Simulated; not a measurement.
Worked example: self-consistent single point of a (001) slab of Pd (cut from a parent of space group no. 225; 4 atoms in the cell) in the unnamed code

Level of theory: PBE, PAW files (plane waves; the unnamed code).

The input file:

Unnamed-code input:
```yaml
crystal:
  lattice:
    - [2.714827, 0.000000, 0.000000]
    - [-2.714827, 2.714827, 0.000000]
    - [0.000000, 0.000000, 21.876000]
  atoms:
    - { symbol: Pd, position: [0.000000, 0.000000, 0.455234] }
    - { symbol: Pd, position: [1.000000, 0.500000, 0.365698] }
    - { symbol: Pd, position: [0.000000, 0.000000, 0.634302] }
    - { symbol: Pd, position: [1.000000, 0.500000, 0.544766] }
basis:
  ecutwfc: 420.0 eV
kpoints:
  mp_grid: { grid: [11, 11, 1] }
hamiltonian:
  xc: pbe
  pseudopotentials: { paw: { folder: ./paw }, kind: paw }
scf:
  occupations: { method: fermi_dirac, width: 0.05 eV }
output:
  forces: true
  eigenvalues: true
  stress: true
```

Log, with long lists cut:

```
WARN dft: RAYON_NUM_THREADS=1 ignored (pool sized by the plan → 1); use --threads N
Pseudopotentials: kind: paw
Pseudopotential: Pd, paw, valence charge 18
Crystal: 4 atoms, lattice volume = 161.232 Å³
Basis set: ecut = 420 eV, 3221 PW (Γ), exchange–correlation on 40×54×300 points (8 copies of the dense FFT grid, shifted against one another)
Bands: 44, of which v1, the nominal top of the filled ones, is band 36 counted from 1 (35 counted from 0)
Symmetry: 16 space group operations
Space group: P4/nmm (ITA 129), of the structure as read, at distance tolerance 5.4e-5 Å
k-points: 21 of 121
Initial density: superposition of atomic densities (neutral atoms: chi_scale 0, normalization atom)
Initial wavefunctions: pseudopotential atomic-orbital guess
Eigensolver: davidson
Functional: x = pbe(κ = 0.804, μ = 0.2195149727645171), c = pbe(β = 0.06672455060314922)
SCF iter   1: F=—  HF=-27893.942230 eV  |F-HF|=—  |Δ(HF+E_count)|=         —  Δρ=9.70e-2  dr2=1.95e1  ethr=3.10e-3  ⟨swp⟩=7.0  Hψ=3782  notcnv=0  defer=3
all-band conjugate gradients solve this SCF's bands
preconditioner: auto → LDOS
SCF iter   2: F=—  HF=-27894.506240 eV  |F-HF|=—  |Δ(HF+E_count)|=   5.64e-1  Δρ=1.04e-1  dr2=1.66e1  ethr=3.10e-3  ⟨swp⟩=3.4  Hψ=2555  notcnv=0  defer=27
SCF iter   3: F=—  HF=-27890.205423 eV  |F-HF|=—  |Δ(HF+E_count)|=    4.30e0  Δρ=1.50e-2  dr2=8.47e-1  ethr=3.10e-3  ⟨swp⟩=3.1  Hψ=2437  notcnv=0  defer=37
SCF iter   4: F=—  HF=-27890.221977 eV  |F-HF|=—  |Δ(HF+E_count)|=   1.66e-2  Δρ=5.98e-3  dr2=6.07e-1  ethr=1.18e-3  ⟨swp⟩=2.3  Hψ=1319  notcnv=0  defer=35
SCF iter   5: F=—  HF=-27890.192820 eV  |F-HF|=—  |Δ(HF+E_count)|=   2.92e-2  Δρ=4.54e-3  dr2=1.06e-1  ethr=8.43e-4  ⟨swp⟩=2.1  Hψ=999  notcnv=0  defer=35
SCF iter   6: F=—  HF=-27890.189018 eV  |F-HF|=—  |Δ(HF+E_count)|=   3.80e-3  Δρ=1.22e-3  dr2=4.15e-3  ethr=1.47e-4  ⟨swp⟩=2.6  Hψ=1286  notcnv=0  defer=35
SCF iter   7: F=—  HF=-27890.188913 eV  |F-HF|=—  |Δ(HF+E_count)|=   1.05e-4  Δρ=3.55e-4  dr2=5.24e-4  ethr=5.76e-6  ⟨swp⟩=2.1  Hψ=1356  notcnv=0  defer=35
SCF iter   8: F=—  HF=-27890.188946 eV  |F-HF|=—  |Δ(HF+E_count)|=   3.32e-5  Δρ=1.34e-4  dr2=6.34e-5  ethr=7.28e-7  ⟨swp⟩=2.2  Hψ=1362  notcnv=0  defer=35
SCF iter   9: F=—  HF=-27890.188826 eV  |F-HF|=—  |Δ(HF+E_count)|=   1.21e-4  Δρ=3.90e-5  dr2=5.31e-6  ethr=8.80e-8  ⟨swp⟩=2.4  Hψ=1624  notcnv=0  defer=35
SCF iter  10: F=-27890.188826 eV  HF=-27890.188826 eV  |F-HF|=5.33e-7  |Δ(HF+E_count)|=   4.90e-8  Δρ=9.94e-6  dr2=8.05e-8  ethr=1.39e-10  ⟨swp⟩=14.0  Hψ=5555  notcnv=0
SCF 1 converged in 10 iterations: F = -27890.188826 eV  dr2 = 8.05e-8
SCF converged after 10 iterations
Free energy (F): -27890.188826 eV
Harris-Foulkes:  -27890.188826 eV  (|F-HF|=5.33e-7)
Internal energy: -27890.113149 eV  (E = F + TS)
E sigma→0 (E₀):  -27890.150987 eV
Entropy (-TS):   -0.075677 eV (-18.919 meV/atom)
Fermi energy:    3.956409 eV
--- Per-component energies (eV) ---
  E_band       = -1673.572294
  E_kinetic    = 1796.108765
  E_local      = -105114.798069  (includes V_loc(G=0)·N_el)
  E_nonlocal   = 1484.255638
  E_hartree    = 51284.307773
  E_xc         = -552.600559
  E_vxc        = -698.565003  (∫ρ·V_xc dr)
  E_paw        = -15244.982552  (= ΣΔE_a)
  E_vpaw       = -1709.143904  (= ΣTr[D̂ρ^β])
  E_aug_tail   = 0.000918  (compensation charges beyond the density's cutoff)
  E_ewald      = 38457.594938
  E_smearing   = -0.075677  (= −TS)
  E_closure    = 0.000000  (closes the sum)
  Σ components = -27890.188826   (vs F -27890.188826, Δ=0.00e0)
--- Forces (eV/Å), atoms counted from 1 ---
  atom   1  Pd     0.00000000    -0.00000000    -0.12354949
  atom   2  Pd    -0.00000000     0.00000000    -0.32833204
  atom   3  Pd     0.00000000     0.00000000     0.32833204
  atom   4  Pd    -0.00000000    -0.00000000     0.12354949
  max |Σ_I F_I| component: 1.39e-17 eV/Å
--- Stress (GPa, compression-positive) ---
        1.373232      -0.000000       0.000000
       -0.000000       1.373232      -0.000000
        0.000000      -0.000000       2.156883
  P = ⅓ Tr σ = 1.6344 GPa (16.344 kbar)
  The stress holds the Pulay correction. Without it, at fixed plane waves, as pw.x and ABINIT print it: P = 1.6102 GPa
--- Band table (eV; the first three rows and the last of 21) ---
  k-point 0: bands = ["-80.2425", "-80.2044", "-79.7070", "-79.7069", "-46.0814", "-45.8794", "-45.8516", "-45.8516", "-45.7744", "-45.7744", "-45.3769", "-45.3769", "-45.3763", "-45.3763", "-45.2996", "-45.2937", "-2.7149", "-1.4373", "-1.0618", [...]
  k-point 1: bands = ["-80.2400", "-80.2034", "-79.7053", "-79.7052", "-46.0770", "-45.9031", "-45.8491", "-45.8482", "-45.7956", "-45.7740", "-45.3962", "-45.3961", "-45.3755", "-45.3749", "-45.2971", "-45.2927", "-2.5211", "-1.2943", "-0.9466", [...]
  k-point 2: bands = ["-80.2329", "-80.2008", "-79.7007", "-79.7006", "-46.0667", "-45.9576", "-45.8524", "-45.8494", "-45.8385", "-45.7733", "-45.4491", "-45.4467", "-45.3717", "-45.3714", "-45.2911", "-45.2900", "-2.0033", "-1.0476", "-0.6488", [...]
  k-point 20: bands = ["-80.1803", "-80.1796", "-79.6645", "-79.6645", "-46.0976", "-46.0976", "-45.9874", "-45.9803", "-45.9180", "-45.9092", "-45.5949", "-45.5943", "-45.5927", "-45.5925", "-45.2658", "-45.2657", "-1.1595", "-1.1520", "-0.8556", [...]
```

The run converged in 10 iterations.

The starting cell comes from a database of computed structures (which also holds hypothetical and non-ambient phases and stackings), without a prior relaxation at this level. The slab is cut from that crystal, and its faces are unrelaxed. Its lattice was rescaled in the plane by a random factor within 2.5 % of one. Spin polarisation is off.
